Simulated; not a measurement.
Equilibrium volume per atom (Å³/atom) of solids drawn from the class of silicides and borides, at two levels: PBEsol (PAW), and r²SCAN (PAW).

```
solid                PBEsol  r²SCAN
-------------------  ------  ------
AlB2-type HfB₂         9.73    9.88
C11b MoSi₂            13.27   13.36
AlB2-type ZrB₂        10.07   10.28
AlB2-type TiB₂         8.37    8.51
AlB2-type MgB₂         9.48    9.54
HfSi (Pnma, No. 62)   16.67   16.92
C11b WSi₂             13.36       ?
```

### Question
Estimate the withheld r²SCAN value from the other rows.

### Answer
One way: carry over the typical ratio. The ratios r²SCAN / PBEsol of the other rows, in order: 1.0063, 1.0068, 1.0150, 1.0154, 1.0167, 1.0209; median 1.01520. C11b WSi₂: 13.36 × 1.01520 = 13.56 Å³/atom; the run gives 13.42 Å³/atom. The ratios spread from 1.0063 to 1.0209, so such an estimate is rough. C11b WSi₂ lies outside that spread.

Of 7 rows, r²SCAN is the larger in 7 and the smaller in 0.

The program's runs of these crystals have no spin polarisation.

Spin–orbit coupling is left out, also for the solids with elements from indium on (AlB2-type HfB2, HfSi, C11b WSi2); its size isn't shown.

The program's density-functional and Hartree–Fock values are scalar-relativistic unless marked +SOC, with PAW data made under PBE.
